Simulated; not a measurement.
Start of a relaxation of CdIn2O4 (spinel start, 28-atom cell) (held in this type by symmetry, stable or not):

```xyz
28
Lattice="0.0000 -4.6110 -4.6110 0.0000 -4.6110 4.6110 -9.2220 0.0000 0.0000" Properties=species:S:1:pos:R:3 pbc="T T T"
Cd    -6.9165    -2.3055     2.3055
Cd    -2.3055    -2.3055    -2.3055
Cd     0.0000    -4.6110     0.0000
Cd    -4.6110     0.0000     0.0000
In    -3.4583    -5.7638    -1.1528
In    -8.0693    -1.1528    -1.1528
In    -1.1528    -1.1528     1.1528
In    -5.7638    -5.7638     1.1528
In    -1.1528    -3.4583     3.4583
In    -5.7638    -3.4583    -1.1528
In    -3.4583    -3.4583     1.1528
In    -8.0693    -3.4583    -3.4583
O     -1.2793    -5.8903    -1.2793
O     -5.8903    -1.2793    -1.2793
O     -5.6372    -3.5848     1.0262
O     -1.0262    -3.5848    -3.5848
O     -7.9428    -3.3317    -1.2793
O     -3.3317    -3.3317     3.3317
O     -8.1958    -1.0262     1.0262
O     -3.5848    -5.6372     1.0262
O     -1.2793    -3.3317     1.2793
O     -5.8903    -3.3317    -3.3317
O     -5.6372    -5.6372    -1.0262
O     -1.0262    -1.0262    -1.0262
O     -7.9428    -5.8903     1.2793
O     -3.3317    -1.2793     1.2793
O     -8.1958    -3.5848     3.5848
O     -3.5848    -3.5848    -1.0262
```

All values below come from PBE (plane waves to 420 eV, PAW). No spin–orbit coupling. Its k-point mesh 4×4×3, Fermi–Dirac width 0.01 eV.

Held fixed: nothing of the cell; free forces relaxed under 0.03 eV/Å.

Problem. What does it relax into, and how much energy is released?

Solution. The energy falls by 0.200 eV, and the end has space group Fd-3m, which the start had and the run cannot lower.

```xyz
28
Lattice="0.0000 -4.6580 -4.6580 0.0000 -4.6580 4.6580 -9.3156 0.0000 0.0000" Properties=species:S:1:pos:R:3 pbc="T T T"
Cd    -6.9867    -2.3290     2.3290
Cd    -2.3289    -2.3290    -2.3290
Cd     0.0000    -4.6580     0.0000
Cd    -4.6578     0.0000     0.0000
In    -3.4933    -5.8225    -1.1645
In    -8.1511    -1.1645    -1.1645
In    -1.1644    -1.1645     1.1645
In    -5.8222    -5.8225     1.1645
In    -1.1644    -3.4935     3.4935
In    -5.8222    -3.4935    -1.1645
In    -3.4933    -3.4935     1.1645
In    -8.1511    -3.4935    -3.4935
O     -1.2858    -5.9439    -1.2859
O     -5.9436    -1.2859    -1.2859
O     -5.7009    -3.6149     1.0431
O     -1.0431    -3.6149    -3.6149
O     -8.0298    -3.3721    -1.2859
O     -3.3720    -3.3721     3.3721
O     -8.2725    -1.0431     1.0431
O     -3.6147    -5.7011     1.0431
O     -1.2858    -3.3721     1.2859
O     -5.9436    -3.3721    -3.3721
O     -5.7009    -5.7011    -1.0431
O     -1.0431    -1.0431    -1.0431
O     -8.0298    -5.9439     1.2859
O     -3.3720    -1.2859     1.2859
O     -8.2725    -3.6149     3.6149
O     -3.6147    -3.6149    -1.0431
```
